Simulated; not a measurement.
Consider this model of liquid or glassy (it is in mid-quench) Si₂₄O₄₉H₂. The frame is taken from the quench, at a set temperature of 1440 K (mean kinetic temperature of the ramp that ends there 1441 K), run with the CHGNet potential and a short-range wall. O atoms were pushed apart under 1.9 Å during the dynamics, to hinder bonds among them. The volume is set by the preparation, not predicted. It is a model cell: composition and starting density were chosen by hand, and all elements were melted together. The stretch lasted under a few ps.

```yaml
crystal:
  lattice:
    - [10.29022, 0.00000, 0.00000]
    - [0.00000, 10.29022, 0.00000]
    - [0.00000, 0.00000, 10.29022]
  atoms:
    - { symbol: Si, position: [0.37696, 0.11337, 0.00166] }
    - { symbol: Si, position: [0.17631, 0.52057, 0.91925] }
    - { symbol: Si, position: [0.96806, 0.59353, 0.58796] }
    - { symbol: Si, position: [0.64156, 0.08206, 0.04695] }
    - { symbol: Si, position: [0.34277, 0.20325, 0.57488] }
    - { symbol: Si, position: [0.59826, 0.58345, 0.98536] }
    - { symbol: Si, position: [0.08191, 0.33543, 0.69339] }
    - { symbol: Si, position: [0.39482, 0.68152, 0.79643] }
    - { symbol: Si, position: [0.07679, 0.38037, 0.14543] }
    - { symbol: Si, position: [0.68514, 0.69057, 0.45771] }
    - { symbol: Si, position: [0.76040, 0.94990, 0.57903] }
    - { symbol: Si, position: [0.07076, 0.77211, 0.22435] }
    - { symbol: Si, position: [0.28159, 0.90050, 0.64188] }
    - { symbol: Si, position: [0.92527, 0.97654, 0.31117] }
    - { symbol: Si, position: [0.23159, 0.66230, 0.43950] }
    - { symbol: Si, position: [0.88505, 0.97377, 0.00367] }
    - { symbol: Si, position: [0.17426, 0.16789, 0.30938] }
    - { symbol: Si, position: [0.52971, 0.32668, 0.15345] }
    - { symbol: Si, position: [0.29379, 0.92149, 0.16560] }
    - { symbol: Si, position: [0.48208, 0.45137, 0.44162] }
    - { symbol: Si, position: [0.57950, 0.81183, 0.19670] }
    - { symbol: Si, position: [0.10493, 0.17185, 0.91962] }
    - { symbol: Si, position: [0.99072, 0.84349, 0.76669] }
    - { symbol: Si, position: [0.93757, 0.58634, 0.05693] }
    - { symbol: O, position: [0.18411, 0.68681, 0.29674] }
    - { symbol: O, position: [0.06032, 0.27060, 0.03940] }
    - { symbol: O, position: [0.53624, 0.38876, 0.29783] }
    - { symbol: O, position: [0.75681, 0.58909, 0.01006] }
    - { symbol: O, position: [0.92760, 0.84955, 0.90618] }
    - { symbol: O, position: [0.80298, 0.97528, 0.42289] }
    - { symbol: O, position: [0.35331, 0.59728, 0.66665] }
    - { symbol: O, position: [0.10726, 0.60345, 0.51988] }
    - { symbol: O, position: [0.28867, 0.63613, 0.90211] }
    - { symbol: O, position: [0.53822, 0.71224, 0.07428] }
    - { symbol: O, position: [0.04130, 0.87614, 0.34623] }
    - { symbol: O, position: [0.44549, 0.32710, 0.54107] }
    - { symbol: O, position: [0.57883, 0.57382, 0.45506] }
    - { symbol: O, position: [0.38812, 0.24454, 0.11721] }
    - { symbol: O, position: [0.14042, 0.32828, 0.26789] }
    - { symbol: O, position: [0.23658, 0.81848, 0.50277] }
    - { symbol: O, position: [0.02219, 0.12166, 0.31896] }
    - { symbol: O, position: [0.67788, 0.05061, 0.65993] }
    - { symbol: O, position: [0.94780, 0.69342, 0.70477] }
    - { symbol: O, position: [0.65770, 0.21733, 0.14189] }
    - { symbol: O, position: [0.90247, 0.92745, 0.65561] }
    - { symbol: O, position: [0.04040, 0.20821, 0.77509] }
    - { symbol: O, position: [0.94427, 0.69620, 0.16177] }
    - { symbol: O, position: [0.04153, 0.59243, 0.94466] }
    - { symbol: O, position: [0.27313, 0.15963, 0.42651] }
    - { symbol: O, position: [0.93469, 0.45248, 0.14952] }
    - { symbol: O, position: [0.38203, 0.95469, 0.03567] }
    - { symbol: O, position: [0.62628, 0.95565, 0.14139] }
    - { symbol: O, position: [0.26163, 0.12856, 0.89087] }
    - { symbol: O, position: [0.02936, 0.03813, 0.98047] }
    - { symbol: O, position: [0.18836, 0.46719, 0.07623] }
    - { symbol: O, position: [0.97389, 0.43226, 0.61948] }
    - { symbol: O, position: [0.53364, 0.63129, 0.84469] }
    - { symbol: O, position: [0.41042, 0.83610, 0.24988] }
    - { symbol: O, position: [0.75339, 0.04654, 0.94249] }
    - { symbol: O, position: [0.87710, 0.99444, 0.16421] }
    - { symbol: O, position: [0.34036, 0.55120, 0.42423] }
    - { symbol: O, position: [0.37144, 0.04703, 0.63996] }
    - { symbol: O, position: [0.15241, 0.43114, 0.79793] }
    - { symbol: O, position: [0.67361, 0.75784, 0.30651] }
    - { symbol: O, position: [0.23597, 0.08608, 0.18829] }
    - { symbol: O, position: [0.16722, 0.83553, 0.11905] }
    - { symbol: O, position: [0.67854, 0.80717, 0.57579] }
    - { symbol: O, position: [0.82966, 0.61692, 0.48322] }
    - { symbol: O, position: [0.55676, 0.44897, 0.04785] }
    - { symbol: O, position: [0.39511, 0.81786, 0.72157] }
    - { symbol: O, position: [0.52204, 0.11186, 0.94353] }
    - { symbol: O, position: [0.13206, 0.89086, 0.73272] }
    - { symbol: O, position: [0.22535, 0.29719, 0.62284] }
    - { symbol: H, position: [0.59789, 0.09098, 0.64655] }
    - { symbol: H, position: [0.39007, 0.50594, 0.66818] }
```

Calculation: PBE, scalar-relativistic without spin-orbit coupling (plane waves to 420 eV, PAW). Sampling: the zone centre alone; Fermi-Dirac width 0.1 eV; no spin polarisation.

Problem. What static pressure (without the ions' kinetic part) does the frame have on this sampling and cutoff?

Solution. -3.91 GPa

Problem. Give the forces on the atoms.

Solution. 
```
atom     Fx     Fy     Fz
----  -----  -----  -----
Si1   -0.13   0.64   1.39
Si2    1.78   1.39   3.01
Si3   -1.99  -0.55  -1.97
Si4   -1.05   1.36   0.66
Si5   -2.99  -0.67  -3.05
Si6    1.61   3.38   1.72
Si7    1.46   1.72  -0.91
Si8   -0.27  -1.58  -1.33
Si9   -0.57   1.05  -2.13
Si10   2.36   0.43   0.90
Si11   2.35  -2.74  -0.46
Si12   1.64  -1.20   1.92
Si13  -0.93  -1.53   0.11
Si14   0.45   4.66   3.07
Si15  -0.11   0.24   2.40
Si16   1.99   1.47  -1.34
Si17  -2.52   1.78  -1.11
Si18   0.41  -0.96  -1.59
Si19   2.06   0.07  -0.39
Si20  -2.72   1.44  -2.94
Si21  -4.58   0.53  -2.24
Si22  -1.60  -1.93   1.74
Si23  -3.05  -1.10  -4.62
Si24  -6.18  -2.67  -0.66
O25   -1.56  -0.53  -1.95
O26    0.18  -2.54  -3.38
O27   -1.23   0.16   1.73
O28    2.77   0.22  -0.45
O29   -1.79  -0.49   2.40
O30    1.20   0.50  -0.96
O31    1.12  -2.49  -0.02
O32    0.12   0.33  -0.30
O33   -1.42  -0.72   0.86
O34    1.52  -0.35   0.84
O35   -1.56  -1.43  -1.70
O36    1.29  -0.35   0.06
O37    0.62  -0.19   1.41
O38    1.98  -0.08  -1.33
O39    2.13  -3.02   4.33
O40    1.98   0.69   1.84
O41   -1.32  -1.86   1.09
O42    1.27   0.49   0.48
O43    1.00   0.61   1.36
O44   -1.56  -0.25  -0.93
O45   -1.03   0.59   0.35
O46   -0.42  -0.28   0.72
O47    1.28   3.23   1.87
O48   -2.25   1.62  -0.88
O49    1.77  -0.02   2.14
O50    0.78   0.81  -0.65
O51   -1.75   0.94   0.63
O52   -0.20  -0.82   0.54
O53   -1.21   1.62   1.08
O54    0.75   2.24  -1.40
O55    1.58   1.34  -2.28
O56    0.25  -1.35   0.96
O57    1.78  -1.05   0.78
O58    0.35   1.31  -0.25
O59    2.37  -0.78   0.79
O60   -0.63  -1.86  -1.27
O61    2.25  -2.22  -0.11
O62   -1.53   1.60  -1.14
O63    0.54  -0.02   0.72
O64    0.39  -0.71   1.78
O65    0.85  -3.59  -0.12
O66    0.01   1.18  -0.58
O67   -0.28  -0.60  -1.87
O68    1.10   0.11   0.81
O69   -1.36  -2.25   0.61
O70   -1.04   2.12   0.41
O71    1.10   0.83  -0.48
O72    4.35   0.80  -0.88
O73   -1.35  -0.63   0.53
H74   -1.51   0.37  -0.35
H75   -1.10   1.56   0.00
```
(forces in eV/Å)
